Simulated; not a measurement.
A structure of (GaN)13/(VN)7 rock salt (110) superlattice on VN (GaN held in this type, which need not be the stable form) (the substrate's cell is 0.1 % off cubic on its mesh, so the two in-plane strains differ) off equilibrium:

```
CELL_PARAMETERS angstrom
      2.90946     0.00000     0.00000
      0.00000     4.12063     0.00000
      0.00000     0.00000    30.18438
ATOMIC_POSITIONS crystal
  Ga 0.00000 0.00000 0.00000
  N  0.00000 0.50000 0.00000
  Ga 0.50000 0.50000 0.05097
  N  0.50000 0.00000 0.05097
  Ga 0.00000 0.00000 0.10194
  N  0.00000 0.50000 0.10194
  Ga 0.50000 0.50000 0.15292
  N  0.50000 0.00000 0.15292
  Ga 0.00000 0.00000 0.20389
  N  0.00000 0.50000 0.20389
  Ga 0.50000 0.50000 0.25486
  N  0.50000 0.00000 0.25486
  Ga 0.00000 0.00000 0.30583
  N  0.00000 0.50000 0.30583
  Ga 0.50000 0.50000 0.35680
  N  0.50000 0.00000 0.35680
  Ga 0.00000 0.00000 0.40778
  N  0.00000 0.50000 0.40778
  Ga 0.50000 0.50000 0.45875
  N  0.50000 0.00000 0.45875
  Ga 0.00000 0.00000 0.50972
  N  0.00000 0.50000 0.50972
  Ga 0.50000 0.50000 0.56069
  N  0.50000 0.00000 0.56069
  Ga 0.00000 0.00000 0.61166
  N  0.00000 0.50000 0.61166
  V  0.50000 0.50000 0.66125
  N  0.50000 0.00000 0.66125
  V  0.00000 0.00000 0.70944
  N  0.00000 0.50000 0.70944
  V  0.50000 0.50000 0.75764
  N  0.50000 0.00000 0.75764
  V  0.00000 0.00000 0.80583
  N  0.00000 0.50000 0.80583
  V  0.50000 0.50000 0.85403
  N  0.50000 0.00000 0.85403
  V  0.00000 0.00000 0.90222
  N  0.00000 0.50000 0.90222
  V  0.50000 0.50000 0.95042
  N  0.50000 0.00000 0.95042
```

Calculation: PBE (plane waves to 420 eV, PAW). Spin–orbit coupling is left out; the runs are not spin-polarised. Its k-point mesh 13×9×2, Fermi–Dirac width 0.05 eV.

Problem. What forces act on the atoms (eV/Å, in the order given), and what is the pressure?

Solution. 
```tsv
atom	Fx	Fy	Fz
Ga1	0.000	0.000	0.710
N2	0.000	0.000	0.277
Ga3	0.000	0.000	0.543
N4	0.000	0.000	-0.333
Ga5	0.000	0.000	0.385
N6	0.000	0.000	-0.305
Ga7	0.000	0.000	0.280
N8	0.000	0.000	-0.257
Ga9	0.000	0.000	0.179
N10	0.000	0.000	-0.176
Ga11	0.000	0.000	0.090
N12	0.000	0.000	-0.086
Ga13	0.000	0.000	0.000
N14	0.000	0.000	0.000
Ga15	0.000	0.000	-0.090
N16	0.000	0.000	0.086
Ga17	0.000	0.000	-0.179
N18	0.000	0.000	0.176
Ga19	0.000	0.000	-0.280
N20	0.000	0.000	0.257
Ga21	0.000	0.000	-0.385
N22	0.000	0.000	0.305
Ga23	0.000	0.000	-0.543
N24	0.000	0.000	0.333
Ga25	0.000	0.000	-0.710
N26	0.000	0.000	-0.277
V27	0.000	0.000	2.211
N28	0.000	0.000	-1.048
V29	0.000	0.000	0.123
N30	0.000	0.000	0.224
V31	0.000	0.000	0.078
N32	0.000	0.000	-0.069
V33	0.000	0.000	0.000
N34	0.000	0.000	0.000
V35	0.000	0.000	-0.078
N36	0.000	0.000	0.069
V37	0.000	0.000	-0.123
N38	0.000	0.000	-0.224
V39	0.000	0.000	-2.211
N40	0.000	0.000	1.048
```

Pressure: 9.37 GPa.
